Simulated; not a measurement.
Consider HfO$_{2}$ in the fluorite structure (space group Fm-3m, No. 225).

```
HfO2
1.0
    0.00000     2.52923     2.52923
    2.52923     0.00000     2.52923
    2.52923     2.52923     0.00000
Hf O
1 2
Cartesian
  0.00000   0.00000   0.00000
  1.26462   1.26462   1.26462
  3.79385   3.79385   3.79385
```

The other end (x = 1) is ZrO$_{2}$ in the fluorite structure (space group Fm-3m, No. 225): 10.98 Å³/atom, gap 3.89 eV; this end may not be an ambient phase.

Calculations: plane-wave PAW DFT at the r2SCAN level (unnamed code 500 eV), spin-orbit coupling left out.

Base values:

```
Property   Result
--------  -------
Band gap  4.30 eV
```

Modification: Zr replaces 50.0 % of the Hf, ordered in a cell of 12 atoms (symmetry Pmmn), with cell and atoms relaxed within that symmetry. This holds the fluorite arrangement and rules out the oxygen shifts that lead to the tetragonal phase.

Tabulated Pauling electronegativity and covalent radius: Hf 1.30, 1.75 Å; Zr 1.33, 1.75 Å.

Starting cell:

```
CELL_PARAMETERS angstrom
      0.00000    -2.53697    -2.53697
     -5.07393     0.00000     0.00000
      0.00000     5.07393    -5.07393
ATOMIC_POSITIONS crystal
  Zr 0.00000 0.00000 0.00000
  Hf 0.50000 0.50000 0.75000
  Hf 0.00000 0.00000 0.50000
  Zr 0.50000 0.50000 0.25000
  O  0.50000 0.75000 0.00000
  O  0.00000 0.25000 0.75000
  O  0.50000 0.75000 0.50000
  O  0.00000 0.25000 0.25000
  O  0.50000 0.25000 0.00000
  O  0.00000 0.75000 0.75000
  O  0.50000 0.25000 0.50000
  O  0.00000 0.75000 0.25000
```

### Question
Estimate the effect on the band gap.

### Answer
The band gap falls by 0.34 eV to 3.96 eV.

### Question
How does this affect the mean first-shell distances?

### Answer
The mean first-shell distances comes out as Hf–O 2.192 Å (end compound 2.190 Å), Zr–O 2.202 Å (end compound 2.204 Å).

### Question
What happens to the gap character?

### Answer
The gap character (in this cell's own zone, which can be folded) comes out as direct at Γ.

These are small ordered cells, not random alloys; other orderings at the same x differ. Spin-orbit coupling, missing from the scalar runs, can matter with Hf. No phonon test of stability was made. This is not the structure that HfO2 has at room temperature and ambient pressure. This is not the structure that ZrO2 has at room temperature and ambient pressure. k-point labels follow each cell's own Brillouin zone.
